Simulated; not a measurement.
WSe2: response to strain

Start from WSe2 (space group P6_3/mmc, No. 194; a = 3.279 Å, c = 12.786 Å; layered, stacked along the Cartesian z axis). Axes: x lies along a and z along c of the hexagonal cell.

Strains are applied to the cell and any free atomic positions relax.

Level of theory: PBE-D3(BJ) (PAW; 420 eV plane waves; no spin-orbit coupling).

Candidates:
(a) uniaxial strain ε_xx = −3.00 %
(b) uniaxial strain ε_xx = −2.40 %
(c) uniaxial strain ε_xx = −1.80 %
(d) uniaxial strain ε_xx = −0.60 %

Notes on the quantities. energy relative to the base: free energy F.

Question: Order them by energy relative to the base, lowest first.

Answer: (d) uniaxial strain ε_xx = −0.60 % (+0.5 meV/atom), (c) uniaxial strain ε_xx = −1.80 % (+4.3 meV/atom), (b) uniaxial strain ε_xx = −2.40 % (+7.7 meV/atom), (a) uniaxial strain ε_xx = −3.00 % (+12 meV/atom)

Whether these cells are dynamically stable was not tested.
